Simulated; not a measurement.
Several settings converged on a (001) slab of CaBr2 (cut from a parent of space group no. 58; 12 atoms in the cell)

```yaml
crystal:
  lattice:
    - [6.68825, 0.00000, 0.00000]
    - [0.00000, 6.94006, 0.00000]
    - [0.00000, 0.00000, 20.58139]
  atoms:
    - { symbol: Ca, position: [0.00000, 0.00000, 0.44671] }
    - { symbol: Ca, position: [0.50000, 0.50000, 0.34011] }
    - { symbol: Br, position: [0.27545, 0.32747, 0.44671] }
    - { symbol: Br, position: [0.72455, 0.67253, 0.44671] }
    - { symbol: Br, position: [0.77545, 0.17253, 0.34011] }
    - { symbol: Br, position: [0.22455, 0.82747, 0.34011] }
    - { symbol: Ca, position: [0.00000, 0.00000, 0.65989] }
    - { symbol: Ca, position: [0.50000, 0.50000, 0.55329] }
    - { symbol: Br, position: [0.27545, 0.32747, 0.65989] }
    - { symbol: Br, position: [0.72455, 0.67253, 0.65989] }
    - { symbol: Br, position: [0.77545, 0.17253, 0.55329] }
    - { symbol: Br, position: [0.22455, 0.82747, 0.55329] }
```

Base method: PBEsol, default PAW files made with PBE (plane waves).

Base settings: basis.ecutwfc = 420 eV; kpoints.mp_grid.grid = 2 2 1; hamiltonian.xc = pbesol; hamiltonian.pseudopotentials = {kind: paw} (the program's default PAW files); scf.occupations.method = fermi_dirac; scf.occupations.width = 0.05 eV.

The count of work is k-points × plane waves × bands × iterations; it is no time. Core times come from one kind of shared machine, to one figure; runs under 30 s give none.

**The vacuum**

The mesh stays at the base's, so the ladder's end is converged at best in this setting alone.

Only quantities that move along the ladder and can be compared are tabulated.

| vacuum between outermost atoms (Å) | free energy less the last step's (meV/atom) | largest difference of a force vector from the last step's (eV/Å) | gap on the mesh (eV) | count of work / last |
|---|---|---|---|---|
| 3.0 | -123.35 | 1.259 | 4.044 | 0.26 |
| 4.0 | -44.98 | 0.538 | 3.722 | 0.29 |
| 5.0 | -16.28 | 0.197 | 3.615 | 0.36 |
| 6.0 | -6.27 | 0.076 | 3.601 | 0.34 |
| 7.0 | -2.48 | 0.030 | 3.629 | 0.37 |
| 8.0 | -0.98 | 0.012 | 3.670 | 0.40 |
| 10.0 | -0.16 | 0.002 | 3.725 | 0.45 |
| 12.0 | -0.02 | 0.000 | 3.744 | 0.51 |
| 14.0 | 0.00 | 0.000 | 3.749 | 0.56 |
| 17.0 | 0.00 | 0.000 | 3.751 | 0.64 |
| 20.0 | 0.01 | 0.000 | 3.751 | 0.73 |
| 25.0 | 0.00 | 0.000 | 3.751 | 0.86 |
| 30.0 | 0.00 | 0.000 | 3.751 | 1.0 |

Smallest vacuum between outermost atoms (Å) that holds the forces within 0.005 eV/Å of the last step, with all finer ones: 10.0; the step before is off by 0.012 eV/Å.

Smallest vacuum between outermost atoms (Å) that holds the free energy within 2 meV/atom of the last step, with all finer ones: 8.0, at 0.40 of the last step's count of work; the step before is off by 2.5 meV/atom.

Smallest vacuum between outermost atoms (Å) that holds the gap on the mesh within 0.02 eV of the last step, with all finer ones: 12.0; the step before is off by 0.026 eV.

**The k-point mesh**

Only quantities that move along the ladder and can be compared are tabulated.

```tsv
kpoints.mp_grid.grid	free energy less the last step's (meV/atom)	largest difference of a force vector from the last step's (eV/Å)	gap on the mesh (eV)	count of work / last	core time / last (rough)
1 1 1	19.02	0.065	3.714	0.040	–
2 2 1	0.68	0.002	3.749	0.16	–
3 3 1	0.02	0.000	3.750	0.16	–
4 4 1	0.00	0.000	3.750	0.36	0.3
5 5 1	0.00	0.000	3.750	0.36	0.4
6 6 1	0.00	0.000	3.750	0.64	0.6
7 7 1	0.00	0.000	3.750	0.64	0.7
8 8 1	0.00	0.000	3.750	1.0	1
9 9 1	0.00	0.000	3.750	1.0	1
```

Coarsest kpoints.mp_grid.grid that holds the forces within 0.01 eV/Å of the last step, with all finer ones: 2 2 1, at 0.16 of the last step's count of work; the step before is off by 0.065 eV/Å.

Coarsest kpoints.mp_grid.grid that holds the free energy within 2 meV/atom of the last step, with all finer ones: 2 2 1, at 0.16 of the last step's count of work; the step before is off by 19 meV/atom.

**The plane-wave cutoff**

The mesh stays at the base's, so the ladder's end is converged at best in this setting alone.

Only quantities that move along the ladder and can be compared are tabulated.

| basis.ecutwfc | free energy less the last step's (meV/atom) | largest difference of a force vector from the last step's (eV/Å) | gap on the mesh (eV) | count of work / last |
|---|---|---|---|---|
| 210 eV | 758.40 | 0.035 | 3.792 | 0.14 |
| 250 eV | 183.78 | 0.003 | 3.764 | 0.16 |
| 295 eV | 27.78 | 0.001 | 3.753 | 0.21 |
| 355 eV | 1.70 | 0.000 | 3.749 | 0.27 |
| 420 eV | 0.76 | 0.000 | 3.749 | 0.35 |
| 505 eV | 0.18 | 0.000 | 3.749 | 0.47 |
| 630 eV | 0.05 | 0.000 | 3.749 | 0.65 |
| 840 eV | 0.00 | 0.000 | 3.749 | 1.0 |

Coarsest basis.ecutwfc that holds the gap on the mesh within 0.02 eV of the last step, with all finer ones: 250 eV, at 0.16 of the last step's count of work; the step before is off by 0.043 eV.

Coarsest basis.ecutwfc that holds the free energy within 2 meV/atom of the last step, with all finer ones: 355 eV, at 0.27 of the last step's count of work; the step before is off by 28 meV/atom.

Coarsest basis.ecutwfc that holds the forces within 0.005 eV/Å of the last step, with all finer ones: 250 eV, at 0.16 of the last step's count of work; the step before is off by 0.035 eV/Å.

On the base run: the starting cell comes from a database of computed structures (which also holds hypothetical and non-ambient phases and stackings), without a prior relaxation at this level. The slab is cut from that crystal, and its faces are unrelaxed. Its lattice was rescaled by up to half a per cent. Spin polarisation is off, though cut faces can carry moments; a gap of a slab can lie between surface states. In the base run, forces exceed 1 eV/Å.

Keys are those of the program.
